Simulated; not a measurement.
PBE against r2SCAN: ZnInGaO4, Ga → Nb

The reference is ZnInGaO₄ (space group R3m, No. 160; a = 3.356 Å, c = 26.114 Å (hexagonal axes)).

(Cell as relaxed with PBE. This is an ordered model with Ga and Zn in separate layers; in the real crystal, R-3m, they share one site at random.)

Levels (PAW, earlier PAW set): PBE (420 eV, scalar-relativistic without spin-orbit coupling); r2SCAN (500 eV, no SOC).

Each level relaxes its own structure.

```json
[
 {"base": "volume per atom", "PBE": "12.13 Å³", "r2SCAN": "11.65 Å³"},
 {"base": "lattice parameter a", "PBE": "3.356 Å", "r2SCAN": "3.311 Å"},
 {"base": "band gap", "PBE": "1.11 eV", "r2SCAN": "1.77 eV"}
]
```

The change: every Ga is replaced by Nb; the structure is relaxed again.

| quantity | PBE | r2SCAN |
|---|---|---|
| lattice parameter a | 3.430 Å | 3.399 Å |
| c/a ratio | 7.919 | 7.881 |

PBE's lattice parameter a lies 0.0317 Å above r2SCAN's (0.9 %); PBE's c/a ratio lies 0.038 above r2SCAN's. Neither level is exact; r2SCAN is the comparison here, not a measurement.

Whether these cells are dynamically stable was not tested. As relaxed here, NbZnInO4 is a hypothetical phase, not in the database extracts checked. No Hubbard U is applied, and correlation can decide whether such a compound is a metal. The final runs are not spin-polarised.
